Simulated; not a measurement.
End structure of CH3 on the 1x1 (100) surface of monoclinic HfO2 (cut with top plane 2 O), one in a 1x1 cell, started at the site 'bridge O-O (span 5.3 Å)':

Host crystal: monoclinic HfO2, with a band gap (PBE, scalar-relativistic without spin-orbit coupling).

```
CELL_PARAMETERS angstrom
      5.21201     0.00000     0.00000
      0.00000     5.35246     0.00000
      0.00000     0.00000    28.50000
ATOMIC_POSITIONS crystal
  O  0.18629 0.86339 0.33630
  O  0.31371 0.36339 0.33630
  Hf 0.07292 0.16028 0.37287
  Hf 0.42708 0.66028 0.37287
  O  0.73895 0.90072 0.39944
  O  0.76105 0.40072 0.39944
  O  0.24321 0.43921 0.42373
  O  0.25679 0.93921 0.42373
  Hf 0.55357 0.17504 0.45058
  Hf 0.94643 0.67504 0.45058
  O  0.66702 0.50181 0.48738
  O  0.83298 0.00181 0.48738
  O  0.16594 0.67384 0.51273
  O  0.33233 0.17414 0.51254
  Hf 0.05290 0.00070 0.54955
  Hf 0.44767 0.50049 0.54931
  O  0.74094 0.73974 0.57642
  O  0.75609 0.23901 0.57679
  O  0.24245 0.27440 0.60063
  O  0.25938 0.77315 0.60048
  Hf 0.57243 0.01450 0.62961
  Hf 0.93278 0.51404 0.62538
  O  0.71039 0.30639 0.66507
  O  0.81567 0.80427 0.66417
  C  0.31769 0.99662 0.71455
  H  0.42840 0.83119 0.72393
  H  0.38067 0.17361 0.72929
  H  0.12288 0.97519 0.70080
```

Model: 28-atom slab, 9.3 Å thick at the start under the adsorbate (thin: gaps and levels are the slab's own), 4x4x1 mesh, Fermi-Dirac 0.01 eV, dipole correction, single point; no symmetry held, on the structure that PBE left; spin-polarised, ending with about 1.0 μB a cell; orders that need a larger cell were not tried, no spin-orbit, no U, no dispersion correction. The program's check for a lower electronic state was not made. At the end the nearest surface atom to C is a Hf at 2.76 Å, longer than a normal Hf-C bond: CH3 stays a nearly flat, weakly held radical with its unpaired electron. In PBE it is, or lies within 0.03 eV of, the lowest of the starts that converged; the order may differ at this level.

A negative adsorption energy means that the adsorbate is more stable on the surface than in its reference.

Q: Predict the highest filled level below the top vacuum level from r2SCAN, at the PBE geometry and the start's symmetry.

A: 6.46 eV

Q: What is the computed gap of the slab on its k-mesh (r2SCAN, at the PBE geometry and the start's symmetry)?

A: 2.46 eV

Q: Predict the change of the step from the bottom to the top vacuum level, against the clean slab from r2SCAN, at the PBE geometry and the start's symmetry.

A: -1.06 eV

Q: What is the computed adsorption energy against CH4(g) − ½ H2(g) at the same level (r2SCAN, at the PBE geometry and the start's symmetry)?

A: 1.86 eV
